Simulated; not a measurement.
C_N+O_N in wurtzite AlN: one set of geometries, relaxed with PBE, evaluated (PAW, plane waves to 420 eV, 500 eV under r2SCAN) with PBE, r2SCAN.

Cell and caveats: 96-site cell; 2×2×2 shifted k-points; start: the N site; N 3.13 Å away; charged states image-corrected; finite-size errors of tenths of an eV; relaxed from one start, so a lower configuration may exist; flagged in the runs: a host whose relaxation on this sampling wasn't shown to rest.

```tsv
quantity	PBE	r2SCAN
host gap (eV)	4.03	?
ε(+1/0) above the VBM (eV)	0.45	not settled
ε(0/−1) above the VBM (eV)	not bound	not settled
largest moment on one atom at charge +1 (μB)	0.32	?
neutral formation energy against graphite, N2 molecule in a box, O2 molecule in a box (eV)	1.11	?
carrier at charge −1	electron in a host band	not settled
```

Given the lower rungs, what does r2SCAN give?


- host gap (eV), r2SCAN: 4.67
- largest moment on one atom at charge +1 (μB), r2SCAN: 0.36
- neutral formation energy against graphite, N2 molecule in a box, O2 molecule in a box (eV), r2SCAN: 1.34

"Not bound" means that the carrier spreads over host band states in this cell; a shallow level, bound over tens of ångströms, can't be resolved here.

The program is a quantum-chemistry and plane-wave code.
